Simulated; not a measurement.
A structure of (SiC)4/(AlN)4 wurtzite (10-10) superlattice on GaN (SiC held in this type, which need not be the stable form) off equilibrium:

```yaml
crystal:
  lattice:
    - [3.21813, 0.00000, 0.00000]
    - [0.00000, 5.24372, 0.00000]
    - [0.00000, 0.00000, 20.97562]
  atoms:
    - { symbol: Si, position: [0.00000, 0.00000, 0.00000] }
    - { symbol: C, position: [0.00000, 0.37600, 0.00000] }
    - { symbol: Si, position: [0.50000, 0.50000, 0.04138] }
    - { symbol: C, position: [0.50000, 0.87600, 0.04138] }
    - { symbol: Si, position: [0.50000, 0.00000, 0.12413] }
    - { symbol: C, position: [0.50000, 0.37600, 0.12413] }
    - { symbol: Si, position: [0.00000, 0.50000, 0.16550] }
    - { symbol: C, position: [0.00000, 0.87600, 0.16550] }
    - { symbol: Si, position: [0.00000, 0.00000, 0.24826] }
    - { symbol: C, position: [0.00000, 0.37600, 0.24826] }
    - { symbol: Si, position: [0.50000, 0.50000, 0.28963] }
    - { symbol: C, position: [0.50000, 0.87600, 0.28963] }
    - { symbol: Si, position: [0.50000, 0.00000, 0.37238] }
    - { symbol: C, position: [0.50000, 0.37600, 0.37238] }
    - { symbol: Si, position: [0.00000, 0.50000, 0.41376] }
    - { symbol: C, position: [0.00000, 0.87600, 0.41376] }
    - { symbol: Al, position: [0.00000, 0.00000, 0.49709] }
    - { symbol: N, position: [0.00000, 0.37600, 0.49709] }
    - { symbol: Al, position: [0.50000, 0.50000, 0.53905] }
    - { symbol: N, position: [0.50000, 0.87600, 0.53905] }
    - { symbol: Al, position: [0.50000, 0.00000, 0.62297] }
    - { symbol: N, position: [0.50000, 0.37600, 0.62297] }
    - { symbol: Al, position: [0.00000, 0.50000, 0.66492] }
    - { symbol: N, position: [0.00000, 0.87600, 0.66492] }
    - { symbol: Al, position: [0.00000, 0.00000, 0.74884] }
    - { symbol: N, position: [0.00000, 0.37600, 0.74884] }
    - { symbol: Al, position: [0.50000, 0.50000, 0.79079] }
    - { symbol: N, position: [0.50000, 0.87600, 0.79079] }
    - { symbol: Al, position: [0.50000, 0.00000, 0.87471] }
    - { symbol: N, position: [0.50000, 0.37600, 0.87471] }
    - { symbol: Al, position: [0.00000, 0.50000, 0.91667] }
    - { symbol: N, position: [0.00000, 0.87600, 0.91667] }
```

Computed with PBE (plane waves to 420 eV, PAW). Scalar-relativistic, without spin–orbit coupling. Its k-point mesh 7×5×1, Fermi–Dirac width 0.01 eV.

**Question.** What forces act on the atoms (eV/Å, in the order given), and what is the pressure?

**Answer.** 
```json
[
 {"atom": "Si1", "Fx": "0.000", "Fy": "0.479", "Fz": "-0.261"},
 {"atom": "C2", "Fx": "0.000", "Fy": "-0.954", "Fz": "1.938"},
 {"atom": "Si3", "Fx": "0.000", "Fy": "-0.304", "Fz": "-0.779"},
 {"atom": "C4", "Fx": "0.000", "Fy": "-0.370", "Fz": "-1.222"},
 {"atom": "Si5", "Fx": "0.000", "Fy": "0.406", "Fz": "0.609"},
 {"atom": "C6", "Fx": "0.000", "Fy": "-0.134", "Fz": "0.813"},
 {"atom": "Si7", "Fx": "0.000", "Fy": "0.138", "Fz": "-0.552"},
 {"atom": "C8", "Fx": "0.000", "Fy": "-0.216", "Fz": "-0.764"},
 {"atom": "Si9", "Fx": "0.000", "Fy": "0.138", "Fz": "0.552"},
 {"atom": "C10", "Fx": "0.000", "Fy": "-0.216", "Fz": "0.764"},
 {"atom": "Si11", "Fx": "0.000", "Fy": "0.406", "Fz": "-0.609"},
 {"atom": "C12", "Fx": "0.000", "Fy": "-0.134", "Fz": "-0.813"},
 {"atom": "Si13", "Fx": "0.000", "Fy": "-0.304", "Fz": "0.779"},
 {"atom": "C14", "Fx": "0.000", "Fy": "-0.370", "Fz": "1.222"},
 {"atom": "Si15", "Fx": "0.000", "Fy": "0.479", "Fz": "0.261"},
 {"atom": "C16", "Fx": "0.000", "Fy": "-0.954", "Fz": "-1.938"},
 {"atom": "Al17", "Fx": "0.000", "Fy": "0.059", "Fz": "1.454"},
 {"atom": "N18", "Fx": "0.000", "Fy": "0.529", "Fz": "-0.588"},
 {"atom": "Al19", "Fx": "0.000", "Fy": "0.509", "Fz": "-0.270"},
 {"atom": "N20", "Fx": "0.000", "Fy": "-0.025", "Fz": "0.074"},
 {"atom": "Al21", "Fx": "0.000", "Fy": "-0.084", "Fz": "0.303"},
 {"atom": "N22", "Fx": "0.000", "Fy": "-0.093", "Fz": "0.307"},
 {"atom": "Al23", "Fx": "0.000", "Fy": "0.113", "Fz": "-0.345"},
 {"atom": "N24", "Fx": "0.000", "Fy": "-0.054", "Fz": "-0.359"},
 {"atom": "Al25", "Fx": "0.000", "Fy": "0.113", "Fz": "0.345"},
 {"atom": "N26", "Fx": "0.000", "Fy": "-0.054", "Fz": "0.359"},
 {"atom": "Al27", "Fx": "0.000", "Fy": "-0.084", "Fz": "-0.303"},
 {"atom": "N28", "Fx": "0.000", "Fy": "-0.093", "Fz": "-0.307"},
 {"atom": "Al29", "Fx": "0.000", "Fy": "0.509", "Fz": "0.270"},
 {"atom": "N30", "Fx": "0.000", "Fy": "-0.025", "Fz": "-0.074"},
 {"atom": "Al31", "Fx": "0.000", "Fy": "0.059", "Fz": "-1.454"},
 {"atom": "N32", "Fx": "0.000", "Fy": "0.529", "Fz": "0.588"}
]
```

Pressure: -7.43 GPa.
